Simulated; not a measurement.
The reference is CsPbCl$_{3}$ in the cubic perovskite structure (space group Pm-3m, No. 221; a = 5.7356 Å).

Levels (PAW): PBE (420 eV, spin-orbit coupling left out); PBE+SOC (420 eV, with spin-orbit coupling).

The geometry is relaxed with PBE.

| Item | Value |
|---|---|
| PBE hole mass | 0.22 mₑ (at R) |
| PBE band gap | 2.21 eV |

With PBE+SOC at the same geometry, the hole mass goes from 0.22 mₑ (at R) to 0.18 mₑ (at R); the electron mass amounts to 0.19 mₑ (at R); the band gap drops by 1.23 eV, from 2.21 eV to 0.98 eV.

Single points use the geometry relaxed with PBE. The spin-orbit shifts are approximate. Spin-orbit coupling, missing from the scalar runs, can matter with Pb. Masses are band curvatures over ±0.01 Å⁻¹ around the edge. Stability against distortions was not tested. Many cubic perovskites are stable only at high temperature; tilts and polar distortions were not tested. This is not the structure that CsPbCl3 has at room temperature and ambient pressure.
